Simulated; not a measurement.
Cell and atoms of amorphous Si28C16N24CoH8: The frame is taken from the quench, at a set temperature of 300 K (mean kinetic temperature of the stretch 426 K), run with the CHGNet potential and a short-range wall. N atoms were pushed apart under 1.9 Å during the dynamics, to hinder bonds among them. The volume is set by the preparation, not predicted. It is a model cell: composition and starting density were chosen by hand, and all elements were melted together. The stretch lasted under a few ps.

```yaml
crystal:
  lattice:
    - [9.86348, 0.00000, 0.00000]
    - [0.00000, 9.86348, 0.00000]
    - [0.00000, 0.00000, 9.86348]
  atoms:
    - { symbol: Si, position: [0.37093, 0.85745, 0.85806] }
    - { symbol: Si, position: [0.73550, 0.80332, 0.10288] }
    - { symbol: Si, position: [0.19139, 0.65427, 0.08696] }
    - { symbol: Si, position: [0.46424, 0.01846, 0.07962] }
    - { symbol: Si, position: [0.78612, 0.06517, 0.43039] }
    - { symbol: Si, position: [0.67441, 0.53356, 0.68338] }
    - { symbol: Si, position: [0.43863, 0.75700, 0.49047] }
    - { symbol: Si, position: [0.60903, 0.27708, 0.48386] }
    - { symbol: Si, position: [0.21439, 0.93114, 0.54892] }
    - { symbol: Si, position: [0.38744, 0.04905, 0.38278] }
    - { symbol: Si, position: [0.45307, 0.48595, 0.91784] }
    - { symbol: Si, position: [0.41874, 0.52174, 0.67498] }
    - { symbol: Si, position: [0.20731, 0.16411, 0.16968] }
    - { symbol: Si, position: [0.69706, 0.48944, 0.19835] }
    - { symbol: Si, position: [0.76164, 0.32927, 0.72912] }
    - { symbol: Si, position: [0.68876, 0.74956, 0.41544] }
    - { symbol: Si, position: [0.49055, 0.73747, 0.16632] }
    - { symbol: Si, position: [0.14377, 0.43076, 0.85040] }
    - { symbol: Si, position: [0.41679, 0.54322, 0.30312] }
    - { symbol: Si, position: [0.72363, 0.81465, 0.81225] }
    - { symbol: Si, position: [0.70345, 0.02536, 0.71165] }
    - { symbol: Si, position: [0.46083, 0.27793, 0.24022] }
    - { symbol: Si, position: [0.43640, 0.12879, 0.78486] }
    - { symbol: Si, position: [0.59948, 0.94245, 0.50666] }
    - { symbol: Si, position: [0.90250, 0.32637, 0.00100] }
    - { symbol: Si, position: [0.21500, 0.35534, 0.43895] }
    - { symbol: Si, position: [0.64460, 0.22986, 0.98784] }
    - { symbol: Si, position: [0.95532, 0.63437, 0.67388] }
    - { symbol: C, position: [0.54222, 0.61275, 0.80915] }
    - { symbol: C, position: [0.97914, 0.03468, 0.61372] }
    - { symbol: C, position: [0.26654, 0.21232, 0.57226] }
    - { symbol: C, position: [0.19474, 0.23902, 0.82642] }
    - { symbol: C, position: [0.62016, 0.19333, 0.80623] }
    - { symbol: C, position: [0.99430, 0.78624, 0.98721] }
    - { symbol: C, position: [0.30789, 0.52166, 0.45619] }
    - { symbol: C, position: [0.01928, 0.90213, 0.56078] }
    - { symbol: C, position: [0.86742, 0.93337, 0.31055] }
    - { symbol: C, position: [0.00121, 0.52249, 0.52265] }
    - { symbol: C, position: [0.84859, 0.83801, 0.95818] }
    - { symbol: C, position: [0.53397, 0.75599, 0.83065] }
    - { symbol: C, position: [0.27665, 0.31710, 0.26301] }
    - { symbol: C, position: [0.11753, 0.81909, 0.90755] }
    - { symbol: C, position: [0.28461, 0.21998, 0.72118] }
    - { symbol: C, position: [0.12375, 0.84387, 0.76478] }
    - { symbol: N, position: [0.51401, 0.70371, 0.34072] }
    - { symbol: N, position: [0.51322, 0.19012, 0.08927] }
    - { symbol: N, position: [0.56595, 0.88665, 0.12776] }
    - { symbol: N, position: [0.79642, 0.68088, 0.72040] }
    - { symbol: N, position: [0.90579, 0.33815, 0.82530] }
    - { symbol: N, position: [0.24838, 0.87949, 0.72532] }
    - { symbol: N, position: [0.23846, 0.79305, 0.96588] }
    - { symbol: N, position: [0.03036, 0.73540, 0.10498] }
    - { symbol: N, position: [0.34100, 0.61488, 0.54970] }
    - { symbol: N, position: [0.74700, 0.36441, 0.07356] }
    - { symbol: N, position: [0.13961, 0.49338, 0.01941] }
    - { symbol: N, position: [0.34540, 0.64563, 0.16712] }
    - { symbol: N, position: [0.03996, 0.79971, 0.66281] }
    - { symbol: N, position: [0.27813, 0.09114, 0.51371] }
    - { symbol: N, position: [0.31063, 0.49911, 0.81741] }
    - { symbol: N, position: [0.03059, 0.43127, 0.44959] }
    - { symbol: N, position: [0.78811, 0.83052, 0.26326] }
    - { symbol: N, position: [0.33841, 0.03274, 0.21077] }
    - { symbol: N, position: [0.54239, 0.42986, 0.26317] }
    - { symbol: N, position: [0.40985, 0.01390, 0.91553] }
    - { symbol: N, position: [0.86687, 0.10439, 0.58977] }
    - { symbol: N, position: [0.31819, 0.87590, 0.42571] }
    - { symbol: N, position: [0.64372, 0.64972, 0.10367] }
    - { symbol: N, position: [0.49323, 0.18638, 0.38919] }
    - { symbol: Co, position: [0.08568, 0.19980, 0.98339] }
    - { symbol: H, position: [0.23176, 0.40817, 0.20844] }
    - { symbol: H, position: [0.97069, 0.86068, 0.47041] }
    - { symbol: H, position: [0.04469, 0.53267, 0.77407] }
    - { symbol: H, position: [0.02475, 0.05412, 0.71717] }
    - { symbol: H, position: [0.84663, 0.94651, 0.95227] }
    - { symbol: H, position: [0.75342, 0.21364, 0.40680] }
    - { symbol: H, position: [0.97929, 0.94388, 0.26943] }
    - { symbol: H, position: [0.03220, 0.49623, 0.05018] }
```

Method: PBE, scalar-relativistic without spin-orbit coupling (plane waves to 420 eV, PAW). Sampling: the zone centre alone; Fermi-Dirac width 0.01 eV; collinear spin, started from moments on atoms; no Hubbard U, moments started parallel, and no other order was tried (at the end a net moment of 1.0 μB, with unpaired spins of both signs, a broken-symmetry state; no other order was tried).

Question: What static pressure (without the ions' kinetic part) does the frame have on this sampling and cutoff?

Answer: 1.81 GPa

Question: Give the DFT forces beside those of the CHGNet potential, and the mean absolute difference of the components.

Answer: 
```
atom     Fx     Fy     Fz  Fx CHGNet  Fy CHGNet  Fz CHGNet
----  -----  -----  -----  ---------  ---------  ---------
Si1   -0.53  -1.93  -0.54       0.40      -1.07      -0.47
Si2   -1.82  -1.60  -0.01      -1.54      -0.61       0.10
Si3   -0.07   1.91  -2.83      -0.67       0.67      -1.05
Si4   -1.07   1.58   1.81      -0.23       0.59       0.98
Si5   -0.08  -1.83  -0.22      -0.03      -0.47       0.00
Si6   -1.22   3.10  -0.03       0.03       1.40       0.13
Si7   -1.57   1.46   0.56      -0.50       0.81      -0.14
Si8    0.03   0.31   1.18       0.07       0.01      -0.14
Si9    1.14  -0.23   0.75      -0.23       0.01       0.59
Si10   0.05  -3.29   0.16       0.04      -1.41       0.02
Si11   0.59  -0.20   0.81      -0.07       0.15      -0.12
Si12   0.39  -0.41   1.35       0.25      -0.36       1.23
Si13  -0.44  -1.04  -0.76      -0.03      -0.18      -0.09
Si14   0.93   1.33  -0.95      -0.16       0.50      -1.17
Si15  -0.79  -1.80   0.18      -0.45      -1.16       0.56
Si16   0.97  -1.50  -1.14       0.15       0.03      -0.51
Si17   2.81  -0.72  -0.39       1.37      -0.51      -0.17
Si18   2.14  -1.01   1.10       0.58      -0.17       0.61
Si19  -0.73   0.55   0.80      -0.30       0.52      -0.04
Si20   0.07  -0.97  -0.12      -0.79      -0.45      -0.37
Si21  -0.69   1.13  -0.64      -0.19       0.80      -0.52
Si22   0.33  -0.73  -0.24       0.33      -0.31      -0.10
Si23   1.28   0.21  -0.06       0.89       0.01       0.29
Si24   0.10   1.25   0.99       0.29       0.68       0.71
Si25  -0.42  -1.18  -0.15       0.19      -0.19      -0.52
Si26   1.55   0.96   1.74       0.25       0.24       0.66
Si27   1.15   2.05   0.79       0.37       0.53       0.98
Si28   0.38   2.07  -0.12       0.12       0.05      -0.41
C29    0.24   0.15  -0.91      -0.41      -0.58      -0.41
C30   -0.35  -0.66   2.31       0.34      -0.04       1.86
C31   -1.21   2.93   0.67      -0.61       0.77       0.48
C32   -0.74   0.78   0.70      -1.12       0.42       0.80
C33    0.97  -0.39  -0.79       0.51      -0.03      -1.14
C34    1.45   0.70  -0.01       0.41       0.18       0.72
C35    0.03  -2.60  -3.13      -0.25      -0.91      -0.58
C36    1.77   0.73  -0.62       0.92       0.02      -0.48
C37    1.05   1.19  -0.74       0.84       0.92      -0.15
C38   -1.42   1.15   0.74      -0.75       1.19       1.05
C39    0.24  -0.53   0.91      -0.10      -0.58       0.34
C40    0.16  -0.28   0.21       0.57       0.71       0.07
C41   -1.07   0.58  -0.39      -1.29       0.60      -0.85
C42   -3.66   0.01  -3.29      -1.34      -0.23      -0.30
C43   -1.26  -1.05  -1.04       0.50      -0.45      -0.45
C44   -0.06  -1.58   3.24      -0.16      -0.32       0.31
N45    0.71  -1.40  -0.23       0.23      -0.77       0.32
N46    0.39  -0.01   1.46       0.53       0.43       0.60
N47    0.08   1.67  -1.23      -0.24       0.71      -0.84
N48   -0.12  -1.90  -1.11      -0.30      -1.02      -0.37
N49   -0.66   0.05  -0.03      -0.11       0.16       0.33
N50    1.58   1.17  -2.63       1.31       0.68      -0.96
N51    1.90  -1.23   1.13       0.39      -0.60       0.31
N52   -0.80  -1.44   1.31       0.26      -0.55      -0.06
N53   -0.34   1.87   1.46      -0.07       1.09       0.41
N54   -1.10  -0.73  -0.60      -0.46      -0.60      -0.34
N55   -1.89   1.59   1.03      -1.65       0.85       0.65
N56   -0.66  -1.30   0.15      -0.46      -0.21       0.12
N57   -1.80  -1.77   1.16      -0.76      -0.56       0.37
N58   -0.37   0.72   0.06      -0.42       0.41       0.12
N59   -1.71  -0.37  -1.04      -0.29      -0.04      -0.37
N60    0.97  -0.56   0.02       0.96      -1.16      -0.78
N61    0.67   0.78   2.95       0.65      -0.09       1.07
N62   -0.63   1.44  -0.87      -0.33       0.23      -0.45
N63   -0.23  -0.05  -0.76       0.17      -0.03      -0.36
N64    0.49   0.48   0.04      -0.26       0.09      -0.30
N65   -0.29  -0.20  -0.93      -0.54      -0.58      -0.73
N66    0.43  -2.02   0.28       0.43      -0.83       0.28
N67   -0.49  -0.78   1.09       0.43      -0.84       0.77
N68    0.76   1.37  -1.48       0.49       0.36      -0.72
Co69   1.76  -0.13  -0.89       0.35       0.18      -0.61
H70    0.20  -0.99  -0.09       0.45      -0.60       0.04
H71   -0.04   0.21  -0.17       0.00       0.10      -0.03
H72   -0.06   0.51  -0.46       0.12       0.17      -0.03
H73   -0.04   0.06  -0.69      -0.10       0.12      -0.72
H74    0.59   1.24   0.11       0.93       1.38       0.20
H75    0.08   1.45  -1.07       0.03      -0.01      -0.35
H76   -1.93  -0.13   0.40      -1.51       0.00       0.52
H77    1.95  -0.18  -0.28       1.59      -0.25      -0.41
```
(forces in eV/Å)
Mean absolute difference 0.602 eV/Å against an r.m.s. DFT component of 1.19 eV/Å.
